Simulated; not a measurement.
A O vacancy (middle of the slab) in a 2x1 cell of the 1x1 (101) surface of anatase TiO2 (cut with top plane O)

Host crystal: anatase TiO2, with a band gap (PBE, scalar-relativistic without spin-orbit coupling).

Computed with HSE06, at the PBE geometry (plane waves to 420 eV, PAW).

Set-up: 35 atoms, 9.4 Å thick at the start (thin: gaps and levels are the slab's own); mesh 2x3x1; 0.01 eV smearing; dipole correction on; single point; no symmetry held, on the structure that PBE left; spin-polarised from one start with parallel moments (other orders not tried), no spin-orbit, no U. The run left the parallel order: it ended with antiparallel moments of about 0.3 μB on two Ti atoms, which cancel in the cell's total. The program's check for a lower electronic state was not made.

* **formation energy against ½ O2(g) at the same level**: 5.40 eV
* **gap of the slab on its k-mesh**: 0.86 eV
* **highest filled level below the top vacuum level**: 5.17 eV
* **change of the step from the bottom to the top vacuum level, against the clean slab**: -0.002 eV
* **magnetic moment of the cell**: 0.00 μB
